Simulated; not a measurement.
**SbTeI (C2/m, No. 12; structure not from a measured cell)**

The numbers are results of r²SCAN+SOC (plane waves, PAW), not measurements.

Run with plane-wave cutoff 560 eV, 10×10×6 k mesh (along the axes of the cell as run), Fermi–Dirac smearing 0.01 eV, PAW data made under PBE.

Cell: relaxed with PBEsol: a = 13.766 Å, b = 4.206 Å, c = 9.163 Å, α = γ = 90.00°, β = 128.96°.

```yaml
band_gap: 0.79 eV (indirect)
smallest_direct_gap_on_the_k_points_sampled: 1.11 eV
direct gap at Γ: 1.55 eV
```

Note: cell and atoms aren't relaxed at this level (largest force component 0.14 eV/Å, pressure 2.0 GPa); this cell isn't known to be the ambient phase, and symmetry holds it in the calculation.

Computed values are for the static lattice.

It cost very roughly 110 core-minutes of CPU time.

The program is a quantum-chemistry and plane-wave code.
